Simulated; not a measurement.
Zinc blende CdTe held on (001) MgTe, also taken as zinc blende (not its usual bulk form), takes an in-plane strain of -1.63 % and relaxes by +2.11 % along the normal; a/√2 of the free crystal is 4.680 Å.

The numbers are results of PBE (plane waves to 420 eV, PAW), not measurements. Scalar-relativistic, without spin–orbit coupling. Its k-point mesh 7×7×5, Fermi–Dirac width 0.01 eV.

Find the Poisson ratio that this response implies and the critical thickness by Matthews and Blakeslee for 60° dislocations in a single layer, h = b (1 − ν/4) [ln(h/b) + 1] / [4π f (1 + ν)].

ε⊥/ε∥ = −2ν/(1 − ν) gives ν = 0.39 (an average over this finite strain, with about 0.1 % of mesh error in the strains). With b = a/√2 = 4.68 Å and f = 0.0163, iteration ends at h ≈ 50 Å. The formula is an equilibrium bound; grown layers often stay strained beyond it.
